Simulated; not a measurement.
## A F vacancy (surface) in a 2x2 cell of the 1x1 (111) surface of fluorite (cut with top plane F)

Host crystal: fluorite, with a band gap (PBE, scalar-relativistic without spin-orbit coupling).

Method: HSE06, at the PBE geometry and the start's symmetry (plane waves to 420 eV, PAW).

Model: 35-atom slab, 8.0 Å thick at the start (thin: gaps and levels are the slab's own), 3x3x1 mesh, Fermi-Dirac 0.01 eV, dipole correction, single point; on the structure that PBE left under its start's symmetry; spin-polarised from one start with parallel moments (other orders not tried); orders that need a larger cell were not tried, no spin-orbit, no U. The program's check for a lower electronic state was not made.

```json
{
  "formation energy against ½ F2(g) at the same level": "627 kJ/mol",
  "gap_of_the_slab_on_its_k_mesh": "1.20 eV",
  "highest_filled_level_below_the_top_vacuum_level": "3.30 eV",
  "change_of_the_step_from_the_bottom_to_the_top_vacuum_level_against_the_clean_slab": "0.72 eV",
  "magnetic_moment_of_the_cell": "1.00 μB"
}
```
